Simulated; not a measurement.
Note on Rh wires along [110]

Levels: PBE (plane waves to 420 eV, PAW). Each body is periodic along its axis alone, with about 11 Å of vacuum beside it. Idealised models, cut from the bulk lattice. Each keeps the symmetry and period of its start, and lower forms weren't sought.

| atoms a period | period (Å) | width (Å) | energy over the bulk (meV/atom) | ideal conductance (e²/h) |
|---|---|---|---|---|
| 7 | 2.60 | 5.1 | 1292 | – |
| 9 | 2.65 | 7.2 | 1049 | 22 |
| 19 | 2.66 | 10.5 | 740 | – |

The energy over the bulk goes from 1292 to 740 meV/atom as the share of surface atoms falls. Spread over a cylinder 2.5 Å wider than the nuclei (energy × atoms / period / circumference), it is a surface energy of 2.3 J/m² for the thinnest wire and 2.1 J/m² for the thickest; edges and the choice of radius enter both.
